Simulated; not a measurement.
Starting structure for a constructed model of the (111) surface of fcc Au, a layer of Ni in place of the third plane (bottom of the slab: a bare face, its two planes held).

```xyz
6
Lattice="2.9396 0.0000 0.0000 -1.4698 2.5458 0.0000 0.0000 0.0000 28.0000" Properties=species:S:1:pos:R:3 pbc="T T T"
Au     0.0000     1.6972     8.0716
Au     1.4698     0.8486    10.4717
Au     0.0000     0.0000    12.8719
Ni     0.0000     1.6972    15.2001
Au     1.4698     0.8486    17.5283
Au     0.0000     0.0000    19.9284
```

Computed with PBE (plane waves to 420 eV, PAW).

Model: 6-atom slab, 11.9 Å thick at the start, 15x15x1 mesh, Fermi-Dirac 0.1 eV, dipole correction, 2 atoms held, the rest relaxed; start symmetry kept, larger cells not searched; spin-polarised, no spin-orbit, no U. Held atoms (counted from 1): 1, 2.

Task: Which atoms move most when this structure relaxes, how far, and what energy is gained?

Result: the energy falls by 0.33 eV. The run ends with a moment of 0.3 μB a cell. In PBE it is, or lies within 0.01 eV a 1x1 cell of, the lowest of the 2 structures of its composition computed so far; larger cells were not tried. Moves over a fifth of the largest (Å, atoms counted from 1):

```tsv
atom	Δx	Δy	Δz
Au5	0.00	0.00	-0.59
Au6	0.00	0.00	-0.56
Ni4	0.00	0.00	-0.30
```

Path of the relaxation:

| step | E − E_final (eV) | largest force component (eV/Å) |
|---|---|---|
| 1 | 0.327 | 1.006 |
| 2 | 0.113 | 0.233 |
| 3 | 0.044 | 0.180 |
| 4 | 0.005 | 0.068 |
| 5 | 0.000 | 0.015 |
| 6 | 0.000 | 0.015 |
